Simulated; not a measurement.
An input (PBE, PAW, 420 eV (no spin-orbit coupling), earlier PAW set):

Input:
```yaml
crystal:
  lattice:
    - [4.4309606927, 0, 0]
    - [2.2154803463, 3.837324523, 0]
    - [0, 0, 6.4609208973]
  atoms:
    - { symbol: V, position: [0, 0.5, 0.3333333333] }
    - { symbol: V, position: [0.5, 0.5, 0] }
    - { symbol: V, position: [0.5, 0, 0.6666666667] }
    - { symbol: Si, position: [0.8371659859, 0.8371659859, 0] }
    - { symbol: Si, position: [0.1628340141, 0.6743319719, 0.6666666667] }
    - { symbol: Si, position: [0.3256680281, 0.8371659859, 0.3333333333] }
    - { symbol: Si, position: [0.1628340141, 0.1628340141, 0] }
    - { symbol: Si, position: [0.8371659859, 0.3256680281, 0.6666666667] }
    - { symbol: Si, position: [0.6743319719, 0.1628340141, 0.3333333333] }
basis: { ecutwfc: 420, ecutrho_ratio: 4, xc_grid: 2, fft_grid_basis: typed }
kpoints: { mp_grid: { grid: [12, 12, 8] } }
hamiltonian:
  xc: pbe
  dispersion: none
  pseudopotentials: { paw: { folder: ./paw }, kind: paw }
scf: { occupations: { method: fermi_dirac, width: 0.05 } }
relax: { f_tol: 0.005, max_steps: 50, cell: { stress_tol: 0.01, fix: [a, b, gamma] } }
output: { forces: true, stress: true }
checkpoint: { write: state.ck, write_every: 1000 }
```

Which symmetry and how many k-points will the program report, and about how many plane waves at Γ?

Space group P6422 (ITA 181) with 12 operations, k-points 95 of 1152, and 2151 plane waves at Γ.

And the final pressure?

9.12 GPa (compression positive).

The cells carry an imposed strain or load. Whether these cells are dynamically stable was not tested. All final runs are without spin polarisation. The cell was made from VSi₂ (space group P6_422, No. 181) by this change: biaxial strain −2.97 %, plane normal [001], relaxed out of plane.
